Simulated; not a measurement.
Ca3PN (Pm-3m), PBEsol, rigid bands: N_v = 1.55e19 cm⁻³ at 300 K and a hole conductivity mass of 0.378 mₑ.

For 1e17 holes per cm³ at 300 K, place the Fermi level, estimate the Seebeck coefficient of a parabolic band with constant τ, and give mobility and conductivity for τ = 20 fs.

The level lies k_BT ln(N_v/p) = 0.130 eV above the valence-band maximum. S ≈ +(k_B/e)[ln(N_v/p) + 5/2] = 650 μV/K, against 643 μV/K from the full bands (mean over directions). μ = eτ/m = 93.1 cm²/(V·s) and σ = peμ = 1.49 S/cm. τ is assumed, not computed.

Band transport and this doping are assumed; polarons and phonon drag are left out. Spin-orbit coupling is left out; where it splits the top of the valence band, N_v and the p-type Seebeck coefficient come out somewhat high without it.

Formula and space group known from diffraction (Crystallography Open Database), not checked to be the room-temperature form: Ca3PN (Pm-3m).
